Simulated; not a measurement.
**MgSe: response to strain**

Start from MgSe in the rock salt structure (space group Fm-3m, No. 225; a = 5.472 Å). Axes: x, y, z lie along the cube axes.

Strains are applied to the cell and any free atomic positions relax; under biaxial strain the out-of-plane vector relaxes too.

Method: r2SCAN, no SOC.

```json
[
 {"biaxial strain, plane normal [001], relaxed out of plane (%)": "-3", "band gap (eV)": "2.34"},
 {"biaxial strain, plane normal [001], relaxed out of plane (%)": "-2.5", "band gap (eV)": "2.36"},
 {"biaxial strain, plane normal [001], relaxed out of plane (%)": "-2", "band gap (eV)": "?"},
 {"biaxial strain, plane normal [001], relaxed out of plane (%)": "-1.5", "band gap (eV)": "2.40"},
 {"biaxial strain, plane normal [001], relaxed out of plane (%)": "-1", "band gap (eV)": "2.43"},
 {"biaxial strain, plane normal [001], relaxed out of plane (%)": "-0.5", "band gap (eV)": "2.45"},
 {"biaxial strain, plane normal [001], relaxed out of plane (%)": "0", "band gap (eV)": "2.48"}
]
```

Fit E_g = E₀ + Dε (ε in %) to the rows shown and predict the withheld row.

Least squares on the printed values gives E₀ = 2.48 eV, D = 46.2 meV per % of strain (largest residual 0.01 eV); this predicts 2.38 eV, and the run gives 2.38 eV, in agreement.

Stability against distortions was not tested.
